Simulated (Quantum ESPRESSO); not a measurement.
## Input and output of a self-consistent single point for Mg₁₄SiSn (Amm2, 16 atoms in the cell) (Quantum ESPRESSO)

Computed with PBEsol, GBRV 1.5 ultrasoft (PBESOL) pseudopotentials (plane waves; Quantum ESPRESSO).

This input was run:

```fortran
&CONTROL
   calculation = 'scf'
   prefix = 'pwscf'
   outdir = './tmp'
   pseudo_dir = './'
   tprnfor = .true.
   tstress = .true.
/
&SYSTEM
   ibrav = 0
   nat = 16
   ntyp = 3
   ecutwfc = 40
   ecutrho = 200
   occupations = 'smearing'
   smearing = 'fermi-dirac'
   degauss = 0.0073499
/
&ELECTRONS
   conv_thr = 1.0e-11
   mixing_beta = 0.5
/
ATOMIC_SPECIES
Mg    24.3050  mg_pbesol_v1.4.uspp.F.UPF
Si    28.0850  si_pbesol_v1.uspp.F.UPF
Sn   118.7100  sn_pbesol_v1.4.uspp.F.UPF
ATOMIC_POSITIONS {crystal}
Mg    0.000000000    0.164600000    0.164600000
Mg    0.000000000    0.664950000    0.664950000
Mg    0.500000000    0.165240000    0.663940000
Mg    0.500000000    0.663940000    0.165240000
Mg    0.000000000    0.165350000    0.666910000
Mg    0.000000000    0.666910000    0.165350000
Mg    0.255630000    0.340600000    0.831180000
Mg    0.744370000    0.831180000    0.340600000
Mg    0.744370000    0.340600000    0.831180000
Mg    0.255630000    0.831180000    0.340600000
Mg    0.248730000    0.333650000    0.333650000
Mg    0.751270000    0.333650000    0.333650000
Mg    0.254600000    0.830810000    0.830810000
Mg    0.745400000    0.830810000    0.830810000
Si    0.500000000    0.668860000    0.668860000
Sn    0.500000000    0.167660000    0.167660000
K_POINTS {automatic}
3 5 5  0 0 0
CELL_PARAMETERS {angstrom}
  10.168650000     0.000000000     0.000000000
   0.000000000     3.297725000     5.326265000
   0.000000000    -3.297725000     5.326265000
```

Output (repeated stretches shortened):

```
     Message from routine setup:
     using ibrav=0 with symmetry is DISCOURAGED, use correct ibrav instead
     G-vector sticks info
     --------------------
     sticks:   dense  smooth     PW     G-vecs:    dense   smooth      PW
     Sum        3615    2899    821               115227    82385   12481

     bravais-lattice index     =            0
     lattice parameter (alat)  =      19.2160  a.u.
     unit-cell volume          =    2410.6108 (a.u.)^3
     number of atoms/cell      =           16
     number of atomic types    =            3
     number of electrons       =       158.00
     number of Kohn-Sham states=           95
     kinetic-energy cutoff     =      40.0000  Ry
     charge density cutoff     =     200.0000  Ry
     scf convergence threshold =      1.0E-11
     mixing beta               =       0.5000
     number of iterations used =            8  plain     mixing
     Exchange-correlation= SLA  PW   PSX  PSC
                           (   1   4  10   8   0   0   0)

     crystal axes: (cart. coord. in units of alat)
               a(1) = (   1.000000   0.000000   0.000000 )
               a(2) = (   0.000000   0.324303   0.523793 )
               a(3) = (   0.000000  -0.324303   0.523793 )

     reciprocal axes: (cart. coord. in units 2 pi/alat)
               b(1) = (  1.000000  0.000000 -0.000000 )
               b(2) = ( -0.000000  1.541767  0.954576 )
               b(3) = (  0.000000 -1.541767  0.954576 )

     ./mg_pbesol_v1.4.uspp.F.UPF
     Pseudo is Ultrasoft, Zval = 10.0
     Using radial grid of  821 points,  7 beta functions with:
     Q(r) pseudized with  8 coefficients,  rinner =    1.200   1.200   1.200
                                                       1.200   1.200

     ./si_pbesol_v1.uspp.F.UPF
     Pseudo is Ultrasoft + core correction, Zval =  4.0
     Using radial grid of  899 points,  6 beta functions with:
   [... lines left out ...]
         9        Mg     tau(   9) = (   0.7443700  -0.1590966   0.6137699  )
        10        Mg     tau(  10) = (   0.2556300   0.1590966   0.6137699  )
        11        Mg     tau(  11) = (   0.2487300   0.0000000   0.3495269  )
        12        Mg     tau(  12) = (   0.7512700   0.0000000   0.3495269  )
        13        Mg     tau(  13) = (   0.2546000   0.0000000   0.8703445  )
        14        Mg     tau(  14) = (   0.7454000   0.0000000   0.8703445  )
        15        Si     tau(  15) = (   0.5000000   0.0000000   0.7006880  )
        16        Sn     tau(  16) = (   0.5000000   0.0000000   0.1756382  )

     number of k points=    18  Fermi-Dirac smearing, width (Ry)=  0.0073
                       cart. coord. in units 2pi/alat
        k(    1) = (   0.0000000   0.0000000   0.0000000), wk =   0.0266667
        k(    2) = (   0.0000000  -0.3083535   0.1909152), wk =   0.1066667
        k(    3) = (   0.0000000  -0.6167070   0.3818304), wk =   0.1066667
   [... 15 lines left out ...]

     Dense  grid:   115227 G-vectors     FFT dimensions: (  90,  54,  54)

     Smooth grid:    82385 G-vectors     FFT dimensions: (  80,  48,  48)

     Initial potential from superposition of free atoms

     starting charge     152.7961, renormalised to     158.0000
     Self-consistent Calculation

     iteration #  1     ecut=    40.00 Ry     beta= 0.50
     Davidson diagonalization with overlap
     ethr =  1.00E-02,  avg # of iterations =  7.0

     total energy              =   -1918.53398136 Ry
     estimated scf accuracy    <       4.89128064 Ry

     iteration #  2     ecut=    40.00 Ry     beta= 0.50
     Davidson diagonalization with overlap
     ethr =  3.10E-03,  avg # of iterations =  4.9

     total energy              =   -1916.56257500 Ry
     estimated scf accuracy    <      30.66827174 Ry

     iteration #  3     ecut=    40.00 Ry     beta= 0.50
     Davidson diagonalization with overlap
     ethr =  3.10E-03,  avg # of iterations =  4.1

     total energy              =   -1919.98825870 Ry
     estimated scf accuracy    <       1.24780612 Ry

   [... 10 blocks of this kind left out ...]

     iteration # 14     ecut=    40.00 Ry     beta= 0.50
     Davidson diagonalization with overlap
     ethr =  1.27E-13,  avg # of iterations =  2.0

     total energy              =   -1920.10860373 Ry
     estimated scf accuracy    <          1.7E-10 Ry

     iteration # 15     ecut=    40.00 Ry     beta= 0.50
     Davidson diagonalization with overlap
     ethr =  1.07E-13,  avg # of iterations =  2.0
     End of self-consistent calculation

          k = 0.0000 0.0000 0.0000 ( 10295 PWs)   bands (ev):

   -69.7213 -69.7207 -69.6391 -69.6391 -69.6384 -69.6384 -69.5915 -69.5908
   -69.5518 -69.5518 -69.5486 -69.5486 -69.5300 -69.5283 -36.6928 -36.6854
   -36.6809 -36.6802 -36.6789 -36.6756 -36.6097 -36.6094 -36.6027 -36.6025
   -36.6023 -36.6019 -36.5995 -36.5994 -36.5979 -36.5974 -36.5945 -36.5945
   -36.5587 -36.5569 -36.5567 -36.5561 -36.5541 -36.5425 -36.5184 -36.5183
   -36.5134 -36.5133 -36.5130 -36.5128 -36.5126 -36.5123 -36.5086 -36.5085
   -36.5030 -36.5028 -36.4968 -36.4901 -36.4881 -36.4868 -36.4868 -36.4855
   -15.1726 -15.1724 -15.1697 -15.1402 -15.1362  -2.9570  -0.2108  -0.1654
     0.2504   2.2852   3.0943   3.1456   3.2315   3.7331   3.7742   4.0246
     4.3812   4.3870   4.5900   4.6149   4.8427   4.8464   5.0917   5.4087
     5.4089   5.4514   5.6131   5.9855   7.4136   8.5435   8.6239   8.6419
     8.8023   8.9660   8.9674   9.1297   9.3341   9.3484   9.8414

          k = 0.0000-0.3084 0.1909 ( 10313 PWs)   bands (ev):

   -69.7213 -69.7208 -69.6390 -69.6390 -69.6385 -69.6385 -69.5914 -69.5909
   -69.5518 -69.5518 -69.5486 -69.5486 -69.5300 -69.5283 -36.6919 -36.6859
   -36.6806 -36.6801 -36.6791 -36.6763 -36.6086 -36.6083 -36.6029 -36.6027
   -36.6018 -36.6014 -36.5991 -36.5991 -36.5979 -36.5974 -36.5954 -36.5954
   -36.5585 -36.5570 -36.5562 -36.5548 -36.5538 -36.5437 -36.5184 -36.5183
   -36.5137 -36.5131 -36.5131 -36.5126 -36.5124 -36.5118 -36.5088 -36.5087
   -36.5040 -36.5039 -36.4961 -36.4904 -36.4886 -36.4879 -36.4867 -36.4855
   -15.1725 -15.1724 -15.1696 -15.1401 -15.1362  -2.7949  -0.6850  -0.0291
     0.4386   2.2798   2.4525   2.9220   3.1274   3.1506   3.8799   3.9550
     4.0210   4.1859   4.2372   4.7077   5.0358   5.1717   5.7325   5.9285
     6.3850   6.6114   6.7012   6.7699   7.1465   7.5273   7.9299   8.0880
     8.2108   8.4976   8.8114   9.5218   9.8037  10.0490  10.1900

   [... 16 blocks of this kind left out ...]

     the Fermi energy is     6.1636 ev

!    total energy              =   -1920.10860373 Ry
     estimated scf accuracy    <          1.2E-12 Ry
   [... lines left out ...]
     atom    4 type  1   force =     0.00000000   -0.00034518   -0.00183896
     atom    5 type  1   force =     0.00000000   -0.00096485   -0.00197729
     atom    6 type  1   force =     0.00000000    0.00096485   -0.00197729
     atom    7 type  1   force =     0.00272718    0.00068396   -0.00104887
     atom    8 type  1   force =    -0.00272718   -0.00068396   -0.00104887
     atom    9 type  1   force =    -0.00272718    0.00068396   -0.00104887
     atom   10 type  1   force =     0.00272718   -0.00068396   -0.00104887
     atom   11 type  1   force =     0.00056942   -0.00000000    0.00334335
     atom   12 type  1   force =    -0.00056942    0.00000000    0.00334335
     atom   13 type  1   force =     0.00315120    0.00000000    0.00422774
     atom   14 type  1   force =    -0.00315120    0.00000000    0.00422774
     atom   15 type  2   force =     0.00000000    0.00000000    0.00202302
     atom   16 type  3   force =     0.00000000    0.00000000   -0.00086014

     Total force =     0.012107     Total SCF correction =     0.000004

          total   stress  (Ry/bohr**3)                   (kbar)     P=       -8.10
  -0.00005653   0.00000000   0.00000000           -8.32        0.00        0.00
   0.00000000  -0.00012936   0.00000000            0.00      -19.03        0.00
   0.00000000  -0.00000000   0.00002071            0.00       -0.00        3.05

   JOB DONE.
```

The run converged in 15 iterations.

The starting cell comes from a database of computed structures (which also holds hypothetical and non-ambient phases and stackings), without a prior relaxation at this level.

Cost on one core of a shared machine: roughly 10 min.
